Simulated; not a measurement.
Starting structure for a constructed model of the (111) surface of fcc Al, a layer of Ir in place of the second plane (bottom of the slab: a bare face, its two planes held).

```
CELL_PARAMETERS angstrom
      2.85810     0.00000     0.00000
     -1.42905     2.47518     0.00000
      0.00000     0.00000    28.00000
ATOMIC_POSITIONS crystal
  Al 0.33333 0.66667 0.28735
  Al 0.66667 0.33333 0.37070
  Al 0.00000 0.00000 0.45404
  Al 0.33333 0.66667 0.53739
  Ir 0.66667 0.33333 0.62502
  Al 0.00000 0.00000 0.71265
```

Level of theory: PBE (plane waves to 420 eV, PAW).

Set-up: 6 atoms, 11.9 Å thick at the start with caps and adatoms (thin: gaps and levels are the slab's own); mesh 15x15x1; 0.1 eV smearing; dipole correction on; 2 atoms held, the rest relaxed; start symmetry kept, larger cells not searched; no spin, no spin-orbit, no U. Held atoms (counted from 1): 1, 2.

### Question
Which atoms move most when this structure relaxes, how far, and what energy is gained?

### Answer
the energy falls by 0.89 eV. In PBE it lies 0.23 eV a 1x1 cell over the lowest computed structure of the same composition (a layer of Ir in place of the third plane). Moves over a fifth of the largest (Å, atoms counted from 1):

```
atom    Δx    Δy     Δz
----  ----  ----  -----
Al6   0.00  0.00  -0.87
Ir5   0.00  0.00  -0.45
```

Path of the relaxation:

```
step  E − E_final (eV)  largest force component (eV/Å)
----  ----------------  ------------------------------
1                0.895                           1.571
2                0.385                           1.193
3                0.104                           0.531
4                0.033                           0.079
5                0.004                           0.067
6                0.000                           0.019
```
